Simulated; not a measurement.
## Cohesive energy of CaO (Fm-3m, No. 225, 8 atoms in the cell; start mp-1079707) at several levels of theory

No measured value is used here.

| level (code) | value (eV/atom) | cell (Å³/atom) |
|---|---|---|
| LDA | 6.35 | 13.04 |
| PBE | 5.46 | 14.09 |
| PBEsol | 5.80 | 13.54 |
| PBE-D3(BJ) | 5.74 | 13.68 |
| r²SCAN | 5.68 | 13.78 |
| r²SCAN+rVV10 | 5.81 | 13.66 |

The start is a much more open structure (23.3 Å³/atom), which relaxed at every level to rocksalt, the ordinary phase of CaO. The values are for rocksalt. Each level is taken at its own relaxed cell. Cutoffs differ between the levels. The program's density-functional and Hartree–Fock values are scalar-relativistic unless marked +SOC, with PAW data made under PBE.

A start named mp-… is a Materials Project structure, which need not be a measured phase.

The program is a code for electronic structure.
